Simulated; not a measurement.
Subject: the energy change on adding H to slab B from H2 (gas). Reaction: cell B + 1/2 H2 (gas) → cell A. A negative value means that the right-hand side lies lower.

Cell A: a slab of Mg (hcp, P6₃/mmc) cut along (0001), 55 atoms, hexagonal cell of 9.58 Å (79.6 Å²), symmetry Cm, 13.7 Å thick under 16 Å of vacuum, in-plane vectors held at the crystal's; planes from bottom to top: Mg9 × 5 | Mg8Al | H; added, foreign or displaced atoms, above the top plane and within the planes: Al bound to 9 Mg at 2.99–3.17 Å, and H in a threefold hollow, bound to Al and two Mg of the top plane; against B it holds H more, on a cell with nine atoms a plane; spin state with PBE: run without spin, k-point mesh 5×5×1.
```
CELL_PARAMETERS angstrom
      9.58494     0.00000     0.00000
     -4.79247     8.30081     0.00000
      0.00000     0.00000    30.00155
ATOMIC_POSITIONS crystal
  Mg 0.11137 0.22244 0.26738
  Mg 0.22206 0.11079 0.35503
  Mg 0.11052 0.22235 0.44064
  Mg 0.22213 0.11093 0.52653
  Mg 0.11227 0.22261 0.61234
  Al 0.22411 0.11489 0.69153
  Mg 0.11118 0.55601 0.26736
  Mg 0.22209 0.44486 0.35506
  Mg 0.11121 0.55559 0.44051
  Mg 0.22217 0.44473 0.52727
  Mg 0.11138 0.55656 0.61279
  Mg 0.22371 0.44236 0.69960
  Mg 0.11099 0.88865 0.26724
  Mg 0.22233 0.77781 0.35489
  Mg 0.11099 0.88865 0.44034
  Mg 0.22218 0.77775 0.52616
  Mg 0.11102 0.88870 0.61102
  Mg 0.22448 0.78702 0.69906
  Mg 0.44440 0.22244 0.26738
  Mg 0.55573 0.11100 0.35505
  Mg 0.44516 0.22235 0.44064
  Mg 0.55590 0.11187 0.52693
  Mg 0.44367 0.22261 0.61234
  Mg 0.55268 0.11151 0.69823
  Mg 0.44424 0.55515 0.26753
  Mg 0.55611 0.44486 0.35506
  Mg 0.44480 0.55627 0.44068
  Mg 0.55589 0.44473 0.52727
  Mg 0.44482 0.55630 0.61272
  Mg 0.55199 0.44236 0.69960
  Mg 0.44473 0.88931 0.26736
  Mg 0.55574 0.77815 0.35489
  Mg 0.44489 0.88938 0.44031
  Mg 0.55611 0.77889 0.52655
  Mg 0.44341 0.88817 0.61187
  Mg 0.55654 0.77974 0.69921
  Mg 0.77754 0.22176 0.26738
  Mg 0.88861 0.11100 0.35505
  Mg 0.77769 0.22206 0.44033
  Mg 0.88931 0.11187 0.52693
  Mg 0.77891 0.22450 0.61215
  Mg 0.89216 0.11151 0.69823
  Mg 0.77816 0.55601 0.26736
  Mg 0.88899 0.44465 0.35480
  Mg 0.77772 0.55559 0.44051
  Mg 0.88934 0.44534 0.52633
  Mg 0.77851 0.55656 0.61279
  Mg 0.88969 0.44604 0.70018
  Mg 0.77792 0.88931 0.26736
  Mg 0.88881 0.77781 0.35489
  Mg 0.77782 0.88938 0.44031
  Mg 0.88890 0.77775 0.52616
  Mg 0.77809 0.88817 0.61187
  Mg 0.89587 0.78702 0.69906
  H  0.31628 0.29922 0.72367
```

Cell B: a slab of Mg (hcp, P6₃/mmc) cut along (0001), 54 atoms, hexagonal cell of 9.58 Å (79.6 Å²), symmetry P3m1, 13.0 Å thick under 16 Å of vacuum, in-plane vectors held at the crystal's; planes from bottom to top: Mg9 × 5 | Mg8Al; added, foreign or displaced atoms, within the planes: Al bound to 9 Mg at 3.00–3.15 Å; spin state with PBE: run without spin, k-point mesh 5×5×1.
```xyz
54
Lattice="9.5849 0.0000 0.0000 -4.7925 8.3008 0.0000 0.0000 0.0000 28.9908" Properties=species:S:1:pos:R:3 pbc="T T T"
Mg    -0.0017     1.8456     8.0137
Mg     1.5975     0.9223    10.6446
Mg    -0.0042     1.8470    13.2098
Mg     1.5975     0.9223    15.7688
Mg     0.0059     1.8412    18.3391
Al     1.5975     0.9223    20.7098
Mg    -1.5917     4.6149     8.0223
Mg    -0.0002     3.6891    10.6502
Mg    -1.5971     4.6118    13.2166
Mg     0.0024     3.6867    15.7985
Mg    -1.5982     4.6111    18.3732
Mg     0.0282     3.6389    20.9612
Mg    -3.1950     7.3765     8.0137
Mg    -1.5978     6.4561    10.6502
Mg    -3.1950     7.3736    13.2098
Mg    -1.5986     6.4595    15.7985
Mg    -3.1950     7.3853    18.3391
Mg    -1.6270     6.5058    20.9612
Mg     3.1967     1.8456     8.0137
Mg     4.7924     0.9226    10.6502
Mg     3.1992     1.8470    13.2098
Mg     4.7891     0.9216    15.7985
Mg     3.1891     1.8412    18.3391
Mg     4.7348     0.9231    20.9612
Mg     1.5975     4.6023     8.0212
Mg     3.1952     3.6891    10.6502
Mg     1.5975     4.6099    13.2149
Mg     3.1926     3.6867    15.7985
Mg     1.5975     4.6194    18.3607
Mg     3.1668     3.6389    20.9612
Mg    -0.0080     7.3831     8.0212
Mg     1.5975     6.4562    10.6426
Mg    -0.0014     7.3793    13.2149
Mg     1.5975     6.4562    15.7847
Mg     0.0068     7.3746    18.3607
Mg     1.5975     6.4562    20.9832
Mg     6.3900     1.8379     8.0223
Mg     7.9875     0.9226    10.6502
Mg     6.3900     1.8441    13.2166
Mg     7.9909     0.9216    15.7985
Mg     6.3900     1.8455    18.3732
Mg     8.0452     0.9231    20.9612
Mg     4.7867     4.6149     8.0223
Mg     6.3900     3.6892    10.6429
Mg     4.7921     4.6118    13.2166
Mg     6.3900     3.6892    15.7965
Mg     4.7932     4.6111    18.3732
Mg     6.3900     3.6892    21.0051
Mg     3.2030     7.3831     8.0212
Mg     4.7927     6.4561    10.6502
Mg     3.1964     7.3793    13.2149
Mg     4.7935     6.4595    15.7985
Mg     3.1882     7.3746    18.3607
Mg     4.8220     6.5058    20.9612
```

Reference: an isolated H2 molecule (singlet) in a box of 11 × 11 × 13 Å.

All numbers come from an electronic-structure code, plane waves with PAW, its PAW set soft_1, cutoff 420 eV, 500 eV for r2SCAN. The structures are at rest with PBE, within the held lattices; other levels are single points on them. Neutral cells; Fermi-Dirac smearing of at most 0.10 eV in the solids, energies taken to zero width. The lattices are those relaxed with PBE, so at other levels the solids can be strained, which adds to the spread. Larger cells are relaxed from a start prepared with the learned potential CHGNet, on a coarser mesh till forces fall under 0.03 eV/Å, which some starts already meet. A dispersion term (D3(BJ), or D4 for r2SCAN) was computed beside these levels and is taken off wherever the name lacks it. Nuclei at rest; no vibrational terms. No structure search was made; lower ones may exist. No correction for cell size. Cell A has symmetry Cm and got no random move, so less symmetric positions, which may lie lower, weren't tried. Cell B has symmetry P3m1 and got no random move, so less symmetric positions, which may lie lower, weren't tried.

Problem. What value does r2SCAN give?

Solution. 0.09 eV, for cell B + 1/2 H2 (gas) → cell A.

Problem. What do the other levels give, and how wide is the spread?

Solution. 
```csv
Functional,value (eV),less r2SCAN
PBE,0.09,0.00
```

The levels span only 0.00 eV, too little to tell them apart.
